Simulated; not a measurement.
Some atoms of an NVE trajectory of Ta (bcc), cell Ta54, started from the crystal, held near 7 GPa [in the run: it stayed crystalline; mean temperature 298 K (target 300 K); density 16.87 g/cm³]; time step 4.0 fs, velocity Verlet. Calculation: PBE (plane waves, PAW). On the run's last frame a denser k-mesh moved the forces by 0.060 eV/Å rms, the static pressure by -0.45 GPa and the free energy by 11 meV/atom, which is about how far such values are converged.

```json
[
 {"atom": "Ta10", "mass (u)": "180.948", "x y z (Å)": "1.62536 4.93893 4.89163", "v (Å/fs)": "-0.000567 -0.001793 0.001034", "F (eV/Å)": "-0.3604 -0.3743 0.1351"},
 {"atom": "Ta19", "mass (u)": "180.948", "x y z (Å)": "3.25276 0.02627 0.00753", "v (Å/fs)": "0.001633 -0.001495 -0.000640", "F (eV/Å)": "-0.1550 0.0231 -0.5468"},
 {"atom": "Ta29", "mass (u)": "180.948", "x y z (Å)": "3.14450 3.29293 6.59302", "v (Å/fs)": "-0.001050 0.000233 0.003109", "F (eV/Å)": "0.4896 -0.0088 -0.4222"},
 {"atom": "Ta35", "mass (u)": "180.948", "x y z (Å)": "3.22243 6.55856 6.47759", "v (Å/fs)": "-0.000211 0.000222 0.000027", "F (eV/Å)": "0.0808 0.2643 1.1878"},
 {"atom": "Ta48", "mass (u)": "180.948", "x y z (Å)": "8.10744 4.94340 8.28848", "v (Å/fs)": "-0.000469 -0.000969 0.001095", "F (eV/Å)": "0.1541 -0.2382 -0.6561"},
 {"atom": "Ta51", "mass (u)": "180.948", "x y z (Å)": "6.50897 6.59318 3.18287", "v (Å/fs)": "-0.000829 0.001140 0.000957", "F (eV/Å)": "-0.2488 -0.1772 0.7045"}
]
```

Problem. Give their positions one step later.

Solution. x' = x + vΔt + FΔt²/(2m), with 1 eV/(Å·u) = 0.0096485 Å/fs².
| atom | x' y' z' (Å) |
|---|---|
| Ta10 | 1.62293 4.93160 4.89582 |
| Ta19 | 3.25923 0.02030 0.00474 |
| Ta29 | 3.14051 3.29385 6.60527 |
| Ta35 | 3.22161 6.55956 6.47821 |
| Ta48 | 8.10562 4.93942 8.29259 |
| Ta51 | 6.50555 6.59767 3.18700 |
